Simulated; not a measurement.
**Step by step: energy of one form of C over another**

This concerns the energy of one form of C over another. The value is E(A) − E(B), in meV per atom.

A: C (Pn-3m), 24 atoms in the cell; this is a structure built by hand that this text hasn't matched to a measured one.
```xyz
24
Lattice="6.0913 0.0000 0.0000 0.0000 6.0913 0.0000 0.0000 0.0000 6.0913" Properties=species:S:1:pos:R:3 pbc="T T T"
C      3.5735     4.5685     5.5635
C      3.5735     5.5635     4.5685
C      4.5685     3.5735     5.5635
C      4.5685     5.5635     3.5735
C      5.5635     3.5735     4.5685
C      5.5635     4.5685     3.5735
C      0.5278     1.5228     3.5735
C      0.5278     2.5178     4.5685
C      1.5228     0.5278     3.5735
C      1.5228     2.5178     5.5635
C      2.5178     0.5278     4.5685
C      2.5178     1.5228     5.5635
C      0.5278     3.5735     1.5228
C      0.5278     4.5685     2.5178
C      1.5228     3.5735     0.5278
C      1.5228     5.5635     2.5178
C      2.5178     4.5685     0.5278
C      2.5178     5.5635     1.5228
C      3.5735     0.5278     1.5228
C      3.5735     1.5228     0.5278
C      4.5685     0.5278     2.5178
C      4.5685     2.5178     0.5278
C      5.5635     1.5228     2.5178
C      5.5635     2.5178     1.5228
```

B: C (diamond, Fd-3m), 2 atoms in the cell. Conventional cell: a = 3.572 Å, b = 3.572 Å, c = 3.572 Å, α = 90.00°, β = 90.00°, γ = 90.00°.

Method: PAW, neutral cells at 0 K with nuclei at rest, on structures from PBE. The program runs with its default PAW set. Other levels take these structures, unless marked own geometry. The lattices are those relaxed with PBE, so at other levels the solids can be strained, which adds to the spread. Larger cells are relaxed from a start prepared with the learned potential CHGNet, on a coarser mesh till forces fall under 0.03 eV/Å, which some starts already meet. A dispersion term (D3(BJ), or D4 for r2SCAN) was computed beside these levels and is taken off wherever the name lacks it. No phonons were computed, so the higher form may be unstable once its symmetry is let go.

Total energies of the cells in eV, at zero smearing width. They compare only within one column; the weights balance every element.

| cell | atoms | weight | r2SCAN | r2SCAN (own geometry) |
|---|---|---|---|---|
| A: C (Pn-3m) | 24 | +1 | -6034.04739 | -6034.08296 |
| B: C (diamond) | 2 | −12 | -503.11012 | -503.11154 |

r2SCAN: (-6034.04739) − 12 × (-503.11012) = 3.274 eV; dividing by 24 atoms gives 136 meV/atom.

r2SCAN (own geometry): (-6034.08296) − 12 × (-503.11154) = 3.256 eV; dividing by 24 atoms gives 136 meV/atom.

What follows from the r2SCAN value: Against the thermal energy at 300 K, k_BT = 25.9 meV, the difference of 136.4 meV per atom is 5.3 k_BT. To turn the order at 1000 K, where k_BT = 86.2 meV, the higher one would need 1.6 k_B per atom more entropy.
